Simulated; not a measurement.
The reference is TlBr in the CsCl type structure (space group Pm-3m, No. 221).

```
CELL_PARAMETERS angstrom
      4.05322     0.00000     0.00000
      0.00000     4.05322     0.00000
      0.00000     0.00000     4.05322
ATOMIC_POSITIONS crystal
  Tl 0.00000 0.00000 0.00000
  Br 0.50000 0.50000 0.50000
```

Cartesian axes are those of the cell as printed.

The values are results of PBE (PAW, no SOC), not measurements.

One thing is altered: compressive biaxial strain of 2.08 % in the plane normal to [111], as in epitaxy on a mismatched substrate; the out-of-plane cell vector and the atoms relax.

Q: Predict the new out-of-plane strain.

A: The out-of-plane strain amounts to +3.23 %.

Q: Predict the new energy relative to the base.

A: The energy goes up by 1.9 meV/atom.

Whether these cells are dynamically stable was not tested.
